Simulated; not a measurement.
The reference is an 8-atom supercell of BeTe in the zinc blende structure (space group F-43m, No. 216; a = 5.657 Å) at its relaxed geometry.

Computed with r2SCAN, scalar-relativistic without spin-orbit coupling.

The change: one Be atom is added in the open tetrahedral site surrounded by four Te atoms, starting 2.45 Å from the nearest host atom, atoms relaxed at fixed cell, starting from a slightly rattled geometry.

Question: How does this affect the final site of the added atom and largest displacement of a host atom from its site in the perfect cell?

Answer: The final site of the added atom comes out as 1 Be at 2.17 Å, 3 Be at 2.44 Å and 6 Te at 2.61–3.06 Å; the largest displacement of a host atom from its site in the perfect cell is 0.52 Å.

The cell is small, so the values are those of an ordered compound at a high defect concentration; dilute-limit values will differ. Seeded moments were not kept for Be interstitial (started 2.45 Å from the nearest host atom). The defect cell is spin-polarised and ends with 0.0 μB.
